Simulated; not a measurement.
Data:

```
BeNi
1.0
    2.58383     0.00000     0.00000
    0.00000     2.64895     0.00000
    0.00000     0.00000     2.58383
Be Ni
1 1
Cartesian
  0.00000   0.00000   0.00000
  1.29192   1.32447   1.29192
```

No spin polarisation.

Computed with PBEsol/PAW, no spin-orbit coupling. Settings: 22×22×22 k-points, 0.1 eV Fermi–Dirac smearing.

**Question.** Predict the band gap and pressure.

**Answer.** Band gap: zero
Pressure (mean of the normal stresses, compression positive): -4.6 GPa

The cells carry an imposed strain or load. No phonon test of stability was made. The final runs are not spin-polarised. The cell was made from BeNi in the CsCl type structure (space group Pm-3m, No. 221; non-magnetic; a cell from a computed database, its experimental status unchecked) by this change: uniaxial strain ε_yy = +2.52 %.
